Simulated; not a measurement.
Base system: Ag in the fcc (Cu type) structure (space group Fm-3m, No. 225; a = 4.0544 Å).

The other end (x = 1) is Pd in the fcc (Cu type) structure (space group Fm-3m, No. 225): 14.55 Å³/atom, gap zero.

Computed with PBEsol, without spin-orbit coupling.

Base values:

| Property | Result |
|---|---|
| Shortest interatomic distance | 2.867 Å |

The change: Pd replaces 33.3 % of the Ag, ordered in a cell of 3 atoms (starting symmetry Immm) and fully relaxed.

Starting cell:

```
Ag2Pd
1.0
    0.00000    -1.99830    -1.99830
   -3.99661     0.00000     0.00000
    1.99830     3.99661    -1.99830
Pd Ag
1 2
Cartesian
  0.00000   0.00000   0.00000
  0.00000   1.99830  -1.99830
 -1.99830   0.00000  -1.99830
```

**Question.** What happens to the mixing energy?

**Answer.** The mixing energy is -0.05 eV/atom (to 0.01 eV only: unlike meshes or grids).

**Question.** Estimate the effect on the shortest interatomic distance.

**Answer.** The shortest interatomic distance shrinks by 0.0694 Å to 2.797 Å.

**Question.** Estimate the effect on the deviation of the volume from the linear.

**Answer.** The deviation of the volume from the linear (Vegard-type) interpolation is -0.7 %.

These are small ordered cells, not random alloys; other orderings at the same x differ. No phonon test of stability was made. The final runs are not spin-polarised.
